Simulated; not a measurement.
Effect of Ni → Fe on Ni

Consider Ni in the fcc (Cu type) structure (space group Fm-3m, No. 225; a = 3.463 Å; ferromagnetic).

The change: full substitution Ni → Fe, then cell and atoms are relaxed.

Method: PBEsol (PAW, no SOC). Γ-centred 23×23×23 mesh, Fermi–Dirac width 0.05 eV.

| quantity | base | changed | shift |
|---|---|---|---|
| density | 9.39 g/cm³ | 9.39 g/cm³ | +0.006 g/cm³ |
| lattice parameter a | 3.463 Å | 3.405 Å | -0.058 Å |
| space group | Fm-3m (No. 225) | Fm-3m (No. 225) | – |
| shortest interatomic distance | 2.449 Å | 2.408 Å | -0.041 Å |
| band gap | zero | zero | – |
| magnetic state | ferromagnetic | non-magnetic | – |

Other magnetic orders, which the real material may have, were not ruled out. Stability against distortions was not tested. Starting moments died away, wholly or in part, for Ni → Fe; another magnetic solution may exist. Spin-polarised in the final run: base; the other runs are not. This is not the structure that Fe has at room temperature and ambient pressure.
